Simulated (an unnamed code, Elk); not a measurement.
An unnamed-code input for a self-consistent single point of Zn₃Ir (I4/mmm, 4 atoms in the cell) (DFT, PBEsol with spin-orbit coupling, plane waves, PAW files made with PBE):

Unnamed-code input:
```yaml
# Zn3Ir
crystal:
  lattice:
    - [-1.852575, 1.852575, 4.031298]
    - [1.852575, -1.852575, 4.031298]
    - [1.852575, 1.852575, -4.031298]
  atoms:
    - { symbol: Zn, position: [0.750000, 0.250000, 0.500000] }
    - { symbol: Zn, position: [0.250000, 0.750000, 0.500000] }
    - { symbol: Zn, position: [0.500000, 0.500000, 0.000000] }
    - { symbol: Ir, position: [0.000000, 0.000000, 0.000000] }
kpoints:
  mp_grid:
    grid: [8, 8, 8]
hamiltonian:
  xc: pbesol
  pseudopotentials:
    paw: { folder: ./paw }
    kind: paw_fr
magnetization:
  noncollinear: true
  spin_orbit: true
scf:
  occupations:
    method: gaussian
    width: 0.272
output:
  forces: true
  eigenvalues: true
  stress: true
```

Task: Write the same calculation as an input for Elk.

Result: This is the input that was run; spellings and numerical settings could be chosen otherwise.

```
tasks
  0

xctype
  22

spinorb
  .true.

rgkmax
  7.5

gmaxvr
  16.0

nxoapwlo
  1

rmtscf
  0.89

lmaxi
  3

nempty
  10

stype
  0

swidth
  0.00999582

avec
   -3.5008593753    3.5008593753    7.6180491468
    3.5008593753   -3.5008593753    7.6180491468
    3.5008593753    3.5008593753   -7.6180491468

sppath
  'species/'

atoms
  2   : nspecies
  'Zn.in'   : spfname
  3   : natoms; atposl, bfcmt below
  0.7500000000  0.2500000000  0.5000000000    0.0 0.0 0.0
  0.2500000000  0.7500000000  0.5000000000    0.0 0.0 0.0
  0.5000000000  0.5000000000  0.0000000000    0.0 0.0 0.0
  'Ir.in'   : spfname
  1   : natoms; atposl, bfcmt below
  0.0000000000  0.0000000000  0.0000000000    0.0 0.0 0.0

ngridk
  8 8 8
```

Basis settings and potentials, where a program has them, do not carry over. The Elk input runs the ground state only and does not request the forces and stress that the unnamed-code input asks for. This input uses DFT, PBEsol, spin-orbit coupling in second variation, all-electron FP-LAPW, Elk's shipped species files, LAPW+lo basis. Both were run without a starting moment or magnetic field, so both stayed non-magnetic; whether a magnetic state lies lower was not tested.

On Elk: the starting cell comes from a database of computed structures (which also holds hypothetical and non-ambient phases and stackings), without a prior relaxation at this level. Its lattice was rescaled by a random factor within 2.5 % of one. Values depend on the basis (sphere radii, cutoffs, local orbitals), which need not be converged.

On the unnamed code: the starting cell comes from a database of computed structures (which also holds hypothetical and non-ambient phases and stackings), without a prior relaxation at this level. Its lattice was rescaled by a random factor within 2.5 % of one. With a pressure of about -5 GPa the cell is away from its equilibrium volume at this level.
